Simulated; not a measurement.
We consider tetragonal perovskite PbTiO3, described by LDA (PAW).

Settings: plane-wave cutoff 520 eV, 6×6×6 k mesh, no spin polarisation, scalar-relativistic PAW data made under PBE.

Cell (measured lattice):

```cif
data_O3PbTi
_chemical_formula_sum 'Ti1 Pb1 O3'
_space_group_name_H-M_alt 'P 1'
_space_group_IT_number 1
_cell_length_a 3.90400
_cell_length_b 3.90400
_cell_length_c 4.15200
_cell_angle_alpha 90.000
_cell_angle_beta 90.000
_cell_angle_gamma 90.000
loop_
_space_group_symop_operation_xyz
  'x, y, z'
loop_
_atom_site_label
_atom_site_type_symbol
_atom_site_fract_x
_atom_site_fract_y
_atom_site_fract_z
_atom_site_occupancy
Ti1 Ti 0.50000 0.50000 0.53629 1
Pb1 Pb 0.00000 0.00000 0.98837 1
O1 O 0.50000 0.50000 0.11383 1
O2 O 0.00000 0.50000 0.61775 1
O3 O 0.50000 0.00000 0.61775 1
```

Q: What does this level give for the Voigt–Reuss–Hill bulk modulus, Poisson ratio, elastic constant C12, elastic constant C11, elastic constant C13, elastic constant C33, elastic constant C44 and elastic constant C66?

A: 
- Voigt–Reuss–Hill bulk modulus = 70.0 GPa
- Poisson ratio = 0.252
- elastic constant C12 = 89.0 GPa
- elastic constant C11 = 223 GPa
- elastic constant C13 = 61.0 GPa
- elastic constant C33 = 42.9 GPa
- elastic constant C44 = 41.2 GPa
- elastic constant C66 = 98.2 GPa

Measured, for comparison: elastic constant C12 90 GPa, elastic constant C11 237 GPa, elastic constant C13 70 GPa, elastic constant C33 60 GPa, elastic constant C44 69 GPa, elastic constant C66 104 GPa (room temperature, no zero-point or thermal correction; as tabulated in arXiv:0803.1729). Computed (rounded) less measured: elastic constant C12 -1 %, elastic constant C11 -6 %, elastic constant C13 -13 %, elastic constant C33 -29 %, elastic constant C44 -40 %, elastic constant C66 -6 %.

Note: the cell isn't this level's own, so it is under some stress, which shifts stiffness and frequencies.

Elastic constants are with the ions relaxed.

Spin–orbit coupling is not included; it can shift volumes and moduli of such heavy elements.

Static lattice: no zero-point or thermal effects.

The result took around 20 core-minutes (rough).
